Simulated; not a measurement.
```xyz
1
Lattice="8.3892 0.0000 0.0000 4.1946 7.2653 0.0000 4.1946 -2.4218 1.7450" Properties=species:S:1:pos:R:3 pbc="T T T"
Cs     0.0000     0.0000     0.0000
```

No spin polarisation.

The values are results of PBEsol/PAW, scalar-relativistic without spin-orbit coupling, not measurements. Γ-centred 16×16×16 mesh, Fermi–Dirac width 0.1 eV.

Question: Predict the mean in-plane stress (compression positive).

Answer: +0.06 GPa.

Question: What is the computed space group?

Answer: R-3m (No. 166).

Question: Predict the band gap.

Answer: Zero.

The cells carry an imposed strain or load. No phonon test of stability was made. The cell was made from Cs in the bcc (W type) structure (space group Im-3m, No. 229) by this change: biaxial strain −1.25 %, plane normal [111], relaxed out of plane.
